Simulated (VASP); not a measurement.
**BaTiO3: energy against the displacement of an atom**

BaTiO3 (cubic perovskite, Pm-3m, 12.645 Å³/atom and stress up to 0.08 GPa in the relaxed cell, cube axes along x, y and z) under a displacement u of the O atom at (1.992, 1.992, 0.000) Å, one of 5 in the cell, and of all its periodic images, along (0, 0, 1). PBEsol in VASP (plane waves, PAW), 600 eV, 8×8×8 Γ-centred mesh, Gaussian smearing 0.05 eV; the cell and the other atoms are held.

Here q stands for square of the displacement and y for E less E0.

| square of the displacement (Å²) | E less E0 (meV/cell) |
|---|---|
| 0.0000 | 0.0 |
| 0.0004 | 1.1 |
| 0.0016 | 4.5 |
| 0.0049 | 14.0 |
| 0.0324 | ? |

Fit y of the 4 rows that show it with a straight line. Means: q 0.0017250, y 4.90. About the means, the sum of products is 0.042430 and the sum of squares of q is 1.4827e-5; the slope is their ratio. Least squares gives y = -0.04 + 2862·q. Residuals (row less fit): 0.04, 0.00, -0.04, 0.02; standard error 0.04 (degrees of freedom: 2). The runs give the same energy for u and −u. Twice the slope, 5.72 eV/Å², is a rough force constant of this zone-centre displacement; it lies somewhat above the value at u = 0, since the energy rises faster than the square of u.

Question: Predict the withheld y at q = 0.0324 from the fit, and compare with the calculation.

Answer: y = -0.04 + 2862 × 0.0324 = 92.69 meV/cell. The calculation gives 113.0 meV/cell, 20.31 meV/cell above the prediction (18.0 % of the range of y in the table). The row lies outside the fitted rows, so this is an extrapolation. The scatter of the fitted rows lies at the last printed digit.

A polynomial of degree 2 through the 6 other runs of the series gives 113.2 there, so most of the miss is curvature that the fit leaves out. The displacement itself makes the cell polar (P4mm), and the other atoms, being held, can't respond to it. BaTiO3 is here the ideal cubic form; the compound distorts at low or room temperature. Rows are the converged runs of the series near zero and its far end, less any whose ions stayed unrelaxed beside relaxed ones; series whose fitted rows scatter by over a few per cent of the range, as at a crossing or softening among them, aren't shown in this form. Most that stay on the fit to the last digits aren't either.
